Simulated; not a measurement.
Subject: the surface energy of the Si(100) slab with 2 Se, the mean of its two faces, with the listed reservoirs for the atoms in excess. Reaction: 2 Se (P3₁21) + 9 Si (diamond) → cell A.

Cell A: a slab of Si (diamond, Fd-3m) cut along (100), 11 atoms, square cell of 3.83 Å (14.7 Å²), symmetry P-4m2 within 0.02 Å, 13.6 Å thick under 16 Å of vacuum, in-plane vectors held at the crystal's; planes from bottom to top: Se | Si × 9 | Se; added, foreign or displaced atoms, above the top plane and below the bottom plane: two times Se bound to 2 Si at 2.38 Å; spin state with PBE: run without spin, k-point mesh 8×8×1.
```yaml
crystal:
  lattice:
    - [3.83354, 0.00000, 0.00000]
    - [0.00000, 3.83354, 0.00000]
    - [0.00000, 0.00000, 29.53813]
  atoms:
    - { symbol: Se, position: [0.00000, 0.50000, 0.26955] }
    - { symbol: Si, position: [0.00000, 0.00000, 0.31707] }
    - { symbol: Si, position: [0.50000, 0.00000, 0.36233] }
    - { symbol: Si, position: [0.50000, 0.50000, 0.40822] }
    - { symbol: Si, position: [0.00000, 0.50000, 0.45415] }
    - { symbol: Si, position: [0.00000, 0.00000, 0.50000] }
    - { symbol: Si, position: [0.50000, 0.00000, 0.54585] }
    - { symbol: Si, position: [0.50000, 0.50000, 0.59178] }
    - { symbol: Si, position: [0.00000, 0.50000, 0.63767] }
    - { symbol: Si, position: [0.00000, 0.00000, 0.68293] }
    - { symbol: Se, position: [0.50000, 0.00000, 0.73045] }
```

Reference: Se (P3₁21), 3 atoms in the cell, k-point mesh 12×12×8 on the run's own vectors. Conventional cell: a = b = 4.066 Å, c = 5.131 Å, α = β = 90.00°, γ = 120.00°.

Reference: Si (diamond, Fd-3m), 2 atoms in the cell, the relaxed perfect crystal repeated, atoms not moved again, k-point mesh 8×8×11 on the run's own vectors.

Plane-wave PAW calculations with the program, its default PAW set, cutoff 420 eV, 500 eV for r2SCAN. The structures are at rest with PBE+D3(BJ), within the held lattices; other levels are single points on them. HSE06 runs on coarser k-point meshes, mended by the PBE difference between the two meshes. Neutral cells; Fermi-Dirac smearing of at most 0.05 eV in the solids, energies taken to zero width. The lattices are those relaxed with PBE+D3(BJ), so at other levels the solids can be strained, which adds to the spread. A dispersion term (D3(BJ), or D4 for r2SCAN) was computed beside these levels and is taken off wherever the name lacks it. The PAW files were made for PBE and serve at the other functionals too. Space groups of crystals are read within 0.01 Å. No zero-point or thermal terms. Cells are local rest points, mostly with their start's symmetry. No correction for cell size. Cell A has symmetry P-4m2 within 0.02 Å and got no random move, so less symmetric positions, which may lie lower, weren't tried.

Task: What value does PBE+D3(BJ) give?

Result: -0.20 J/m², for 2 Se (P3₁21) + 9 Si (diamond) → cell A.

Task: What do the other levels give, and how wide is the spread?

Result: 
```csv
Method,value (J/m²),less PBE+D3(BJ)
PBE,-0.47,-0.27
r2SCAN,-0.54,-0.34
HSE06,-0.59,-0.39
```

The levels shown span 0.39 J/m², from HSE06 (-0.59) to PBE+D3(BJ) (-0.20).
